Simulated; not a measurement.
Input and output of a self-consistent single point for Bi₂Pd (I4/mmm, 3 atoms in the cell) (unnamed code).

Method: PBEsol with spin-orbit coupling, PAW files made with PBE (plane waves; the unnamed code).

```yaml
crystal:
  lattice:
    - [-1.69334, 1.69334, 6.62347]
    - [1.69334, -1.69334, 6.62347]
    - [1.69334, 1.69334, -6.62347]
  atoms:
    - { symbol: Bi, position: [0.63232, 0.63232, 0.00000] }
    - { symbol: Bi, position: [0.36768, 0.36768, 0.00000] }
    - { symbol: Pd, position: [0.00000, 0.00000, 0.00000] }
```

Reference input (self-consistent single point, DFT, PBEsol, plane waves, PAW files made with PBE): basis.ecutwfc = 420 eV; kpoints.mp_grid.grid = 9 9 9; hamiltonian.xc = pbesol; hamiltonian.pseudopotentials = {kind: paw} (the program's default PAW files); scf.occupations.method = fermi_dirac; scf.occupations.width = 0.1 eV. This run's input differs from it in these lines:

Unnamed-code input:
```diff
@@ -18,3 +18,6 @@
     paw: { folder: ./paw }
-    kind: paw
+    kind: paw_fr
+magnetization:
+  noncollinear: true
+  spin_orbit: true
 scf:
```

Log, with long lists cut:

```
SCF iter   1: F=—  HF=-31484.767019 eV  |F-HF|=—  |Δ(HF+E_count)|=         —  Δρ=1.79e-1  dr2=4.78e1  dr2_m=0.00e0 (ungated)  ethr=3.10e-3  |M|=0.00e0 ∫|m|=0.00e0 μB  |m|>n=0.0e0 m-floor=0.0e0 τ_xc=0.0e0  β_m=0.30  ⟨swp⟩=8.3  Hψ=10837  notcnv=0  defer=2
all-band conjugate gradients solve this SCF's bands
preconditioner: auto → Kerker (q_TF=auto, 2.527 Å⁻¹)
spin=Noncollinear: Kerker preconditioning applied to the charge; magnetization (m_x, m_y, m_z) channels mix plain (no charge-response kernel on spin).
   [... lines left out ...]
SCF iter   8: F=—  HF=-31480.211276 eV  |F-HF|=—  |Δ(HF+E_count)|=   3.82e-8  Δρ=1.05e-5  dr2=1.69e-7  dr2_m=0.00e0 (ungated)  ethr=2.08e-10  |M|=0.00e0 ∫|m|=0.00e0 μB  |m|>n=0.0e0 m-floor=0.0e0 τ_xc=0.0e0  β_m=0.98  ⟨swp⟩=9.2  Hψ=8942  notcnv=0
SCF iter   9: F=-31480.211276 eV  HF=-31480.211276 eV  |F-HF|=2.56e-8  |Δ(HF+E_count)|=   3.93e-9  Δρ=3.48e-6  dr2=2.78e-8  dr2_m=0.00e0 (ungated)  ethr=2.08e-10  |M|=0.00e0 ∫|m|=0.00e0 μB  |m|>n=0.0e0 m-floor=0.0e0 τ_xc=0.0e0  ⟨swp⟩=3.3  Hψ=6109  notcnv=0
SCF 1 converged in 9 iterations: F = -31480.211276 eV  dr2 = 2.78e-8
Magnetization: |M| = 0.0000 μB,  M = (+0.0000, +0.0000, +0.0000) μB
Absolute magnetization: 0.0000 μB (∫|m|)
  site 0: m = (+0.0000, +0.0000, +0.0000) μB, |m| = 0.0000 μB  (R = 1.22 Å)
  site 1: m = (+0.0000, +0.0000, +0.0000) μB, |m| = 0.0000 μB  (R = 1.22 Å)
  site 2: m = (+0.0000, +0.0000, +0.0000) μB, |m| = 0.0000 μB  (R = 1.22 Å)
Free energy (F): -31480.211276 eV
Internal energy: -31480.169844 eV  (E = F + TS)
E sigma→0 (E₀):  -31480.190560 eV
Entropy (-TS):   -0.041432 eV (-13.811 meV/atom)
Fermi energy:    13.455097 eV
--- Forces (eV/Å), atoms counted from 1 ---
  atom   1  Bi     0.00000000     0.00000000    -0.07028404
  atom   2  Bi     0.00000000     0.00000000     0.07028404
  atom   3  Pd     0.00000000     0.00000000     0.00000000
--- Stress (GPa, compression-positive) ---
       -1.470245       0.000000       0.000000
        0.000000      -1.470245       0.000000
        0.000000      -0.000000      -1.567506
  P = ⅓ Tr σ = -1.5027 GPa (-15.027 kbar)
  The stress holds the Pulay correction. Without it, at fixed plane waves, as pw.x and ABINIT print it: P = -1.5893 GPa
```

The run converged in 9 iterations. Against the reference run the pressure goes from -2.35 to -1.50 GPa and the largest force goes from 0.011 to 0.070 eV/Å.

The starting cell comes from a database of computed structures (which also holds hypothetical and non-ambient phases and stackings), without a prior relaxation at this level. The unnamed code's pressure includes its estimate of the finite-basis (Pulay) stress.

Cost on one core of a shared machine: roughly 40 s.
